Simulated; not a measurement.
Starting structure for a constructed model of the (111) surface of fcc Au, a pseudomorphic layer of Mo in the other hollow (bottom of the slab: a bare face, its two planes held).

```xyz
7
Lattice="2.9396 0.0000 0.0000 -1.4698 2.5458 0.0000 0.0000 0.0000 30.5000" Properties=species:S:1:pos:R:3 pbc="T T T"
Au     0.0000     1.6972     8.0006
Au     1.4698     0.8486    10.4007
Au     0.0000     0.0000    12.8009
Au     0.0000     1.6972    15.2011
Au     1.4698     0.8486    17.6013
Au     0.0000     0.0000    20.0014
Mo     1.4698     0.8486    22.4994
```

All values below come from PBE (plane waves to 420 eV, PAW).

Set-up: 7 atoms, 14.5 Å thick at the start; mesh 15x15x1; 0.1 eV smearing; dipole correction on; 2 atoms held, the rest relaxed; held to the start's symmetry, so lower structures may exist; no spin, no spin-orbit, no U. Held atoms (counted from 1): 1, 2.

### Question
Which atoms move most when this structure relaxes, how far, and what energy is gained?

### Answer
the energy falls by 0.13 eV. In PBE it lies 0.02 eV a 1x1 cell over the lowest computed structure of the same composition (a pseudomorphic layer of Mo in the host's stacking). Moves over a fifth of the largest (Å, atoms counted from 1):

```tsv
atom	Δx	Δy	Δz
Mo7	0.00	0.00	-0.19
Au6	0.00	0.00	0.06
```

Path of the relaxation:

```csv
step,E − E_final (eV),largest force component (eV/Å)
1,0.133,1.007
2,0.043,0.886
3,0.001,0.095
4,0.000,0.018
5,0.000,0.018
```
